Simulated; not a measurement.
**What tensor shear ε_xz = +2.54 % does to LaAlO3**

Take LaAlO$_{3}$ (space group R-3c, No. 167; a = 5.367 Å, c = 13.108 Å (hexagonal axes)) as the base. Axes: x lies along a and z along c of the hexagonal cell.

Perturbation: tensor shear ε_xz = +2.54 % (engineering shear γ = 0.0508); the atoms relax in the strained cell.

The values are results of r2SCAN (PAW; 500 eV plane waves; no spin-orbit coupling), earlier PAW set, not measurements. Γ-centred 8×8×8 mesh, Fermi–Dirac width 0.05 eV.

```tsv
quantity	base	changed	shift
shortest interatomic distance	1.902 Å	1.865 Å	-0.037 Å
energy relative to the base (free energy F)	0 meV/atom	+9.4 meV/atom	+9.4 meV/atom
pressure (mean of the normal stresses, compression positive)	0.00 GPa	0.49 GPa	+0.49 GPa
band gap	4.38 eV	3.87 eV	-0.516 eV
gap character	–	indirect, T → Γ	–
valley order (the lowest conduction-band minima on the path, energy above the VBM, named in the base's zone)	Γ 4.38 eV	Γ 3.87 eV; F (1/2, 1/2, 0) 4.96 eV; F (0, 1/2, 1/2) 4.97 eV; F (1/2, 0, 1/2) 5.01 eV	–
largest internal atomic displacement	–	0.257 Å	–
stress (xx, yy, zz, yz, xz, xy; compression positive)	–	(0.23, -0.30, 1.55, 0.00, -5.73, -1.35) GPa	–
```

Stability against distortions was not tested. Labels are those of the standard path for the cell's own space group.
